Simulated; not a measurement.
Terminations of the (110) surface of bcc Ta, measured from the surface 'clean 1x1'. Atoms come from or go to: Al: fcc Al, Co: hcp Co, ferromagnetic, F: ½ F2(g), Fe: bcc Fe, ferromagnetic, Ge: germanium, Hf: hcp Hf, Os: hcp Os, Si: silicon, Sn: beta tin, Ta: bcc Ta, Te: trigonal Te, Ti: hcp Ti. ΔE is the energy of forming the row's surface from that one (negative: more stable at these reservoirs); the vacuum level's shift is aligned on the shared bottom. No zero-point or thermal terms. These are constructed structures in small cells; real faces may alloy, dewet or reconstruct in larger ones, and not all known structures of the face are among them. Slabs of six planes, plus any added layer; Fermi-Dirac smearing of 0.1 eV. Bottom of the slabs: a bare face, its two planes held. Relaxed from the named starts with such symmetry as they have, on meshes of like density; energies extrapolated to zero smearing; no spin-orbit coupling, no U. Spin-polarised runs, if any, are marked in brackets, and their order is one that fits the cell; the others ran without spin. A dash marks a value that is undefined for that row (no clear gap, or no work function of a gapped slab) or was not read reliably on its mesh.

All values below come from PBE (plane waves to 420 eV, PAW).

```
surface                                                                                                 atoms added per 1x1  ΔE per 1x1 (eV)  shift of the vacuum level (eV)  work function (eV)
------------------------------------------------------------------------------------------------------  -------------------  ---------------  ------------------------------  ------------------
a layer of Ti in place of the second plane                                                                     -1 Ta, +1 Ti             0.13                            0.11                4.83
a cell of two sites (a+b, b-a), one Ta site of the top plane empty                                                  -0.5 Ta             0.52                           -1.43                3.31
a pseudomorphic layer of Fe in the host's stacking [spin, 2.2 μB a cell]                                              +1 Fe                …                           -0.77                3.96
a pseudomorphic layer of Os in the host's stacking                                                                    +1 Os             0.13                           -0.22                4.51
a cell of two sites (a+b, b-a) surface alloy, Sn on one Ta site of the top plane                           +0.5 Sn, -0.5 Ta            -0.62                           -0.52                4.21
a cell of two sites (a+b, b-a) layer of Si, one a cell, on the site that continues the host's stacking              +0.5 Si                …                           -0.02                4.71
a layer of Hf in place of the third plane                                                                      +1 Hf, -1 Ta                …                           -0.05                4.68
a cell of two sites (a+b, b-a) surface alloy, Ge on one Ta site of the top plane                           +0.5 Ge, -0.5 Ta            -0.66                           -0.64                4.09
p(2x2) layer of Te, one a cell, on the site that continues the host's stacking                                     +0.25 Te            -0.70                           -0.10                4.63
a layer of Al in place of the third plane                                                                      +1 Al, -1 Ta                …                            0.09                4.82
a cell of two sites (a+b, b-a) layer of F, one a cell, on the site that continues the host's stacking                +0.5 F            -2.11                           -0.34                4.40
a pseudomorphic layer of Co in the host's stacking [spin, 1.3 μB a cell]                                              +1 Co             0.01                           -0.71                4.02
```

Q: Complete the blanks.

A: 
- a pseudomorphic layer of Fe in the host's stacking [spin, 2.2 μB a cell], ΔE per 1x1 (eV): 0.10
- a cell of two sites (a+b, b-a) layer of Si, one a cell, on the site that continues the host's stacking, ΔE per 1x1 (eV): -0.19
- a layer of Hf in place of the third plane, ΔE per 1x1 (eV): 0.39
- a layer of Al in place of the third plane, ΔE per 1x1 (eV): -0.30
